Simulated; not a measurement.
## Fault energy along a straight shift: fcc Rh, (110) plane

A periodic column of 9 atoms of fcc Rh, 12.2 Å high, is shifted on one (110) plane along ½⟨110⟩ by a part s of the full lattice translation (2.71 Å), which needn't be a system on which this crystal slips. Atoms relax along the normal alone. The height of the cell is held, which stores elastic energy in the column and can raise γ by a tenth or more near the midpoint. γ counts from the perfect crystal, is rounded to 10 mJ/m² and is symmetric about s = 0.5. Two Fourier terms, γ = A·sin²(πs) + B·sin²(2πs), make γ/x = (A + 4B) - 4B·x a line in x = sin²(πs), since sin²(2πs) = 4x(1 - x). Method: PBE (plane waves to 420 eV, PAW). All rows share a 15×11×4 k mesh and Fermi-Dirac smearing of 0.1 eV (energies taken to zero smearing), without spin polarisation or spin-orbit coupling. Tilting the cell moves the k points along the normal.

```csv
s,x,γ/x (J/m²),γ (mJ/m²)
0.10,0.095,2.11,200
0.16,0.232,1.90,440
0.22,0.406,1.67,680
0.28,0.594,1.46,870
0.34,0.768,1.29,990
0.50,1.000,?,?
```

Taking a straight line for γ/x over the 5 complete rows: With u = x - 0.42, the rows have u = -0.32500, -0.18800, -0.01400, 0.17400, 0.34800. Means: u -0.0010000, γ/x 1.686. About the means, the sum of products is -0.35494 and the sum of squares of u is 0.29254; the slope is their ratio. Least squares gives γ/x = 1.685 - 1.213·u. Residuals (row less fit): 0.031, -0.013, -0.032, -0.014, 0.027; standard error 0.032 (degrees of freedom: 3). The slope is -4B, so B = 0.30 J/m².

Problem. Predict the withheld γ/x at x = 1.000 from the fit, and compare with the calculation.

Solution. u = 0.58000, so γ/x = 1.685 - 1.213 × 0.58000 = 0.981 J/m². The calculation gives 1.09 J/m², 0.109 J/m² above the prediction (10.7 % of the range of γ/x in the table). The row lies outside the fitted rows, so this is an extrapolation.

A run at s = 0.41 isn't shown. The withheld row is the midpoint of the path, where γ/x = γ = A; a path off this straight line can cost less. Only series are tabulated that rise all the way to the midpoint and whose fitted rows scatter about the line by under 15 % of the table's range (standard error). Where residuals curve, a third Fourier term may be missing.

Each row is one calculation, so residuals can be the form's limits or numerical noise.
